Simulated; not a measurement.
SiC (zinc blende; 3C polytype), cell Si32C32, with the crystal as the starting point [in the run: mean temperature 910 K (target 900 K); density 3.12 g/cm³, volume +3 % from the start crystal's]; MD at a mean temperature of 910 K and a mean pressure of 0.1 GPa, 2.2 ps sampled (in preparation the cell's shape was held), k-points: Γ only, no spin polarisation or spin-orbit coupling.

Prepared at the same level. On the run's last frame a denser k-mesh moved the forces by 0.051 eV/Å rms, the static pressure by -0.18 GPa and the free energy by -64 meV/atom, which is about how far such values are converged. Warnings of the run: stress scf threshold loose, symmetry auto disabled. The 64-atom cell holds only a few phonon wavevectors, so the peaks of its vibrational spectrum are groups of discrete modes of this cell and needn't be peaks of the bulk crystal's phonon density of states.

Problem. Estimate the mean vibrational (phonon) frequency; list of vibrational (phonon) peaks (above a quarter of the tallest; of peaks within two resolution widths the taller alone) that PBE returns for this input.

Solution. 
- mean vibrational (phonon) frequency = 17.3 THz
- list of vibrational (phonon) peaks (above a quarter of the tallest; of peaks within two resolution widths the taller alone) = 8.1, 11.4, 13.8, 22.0 THz (resolution 0.9 THz)
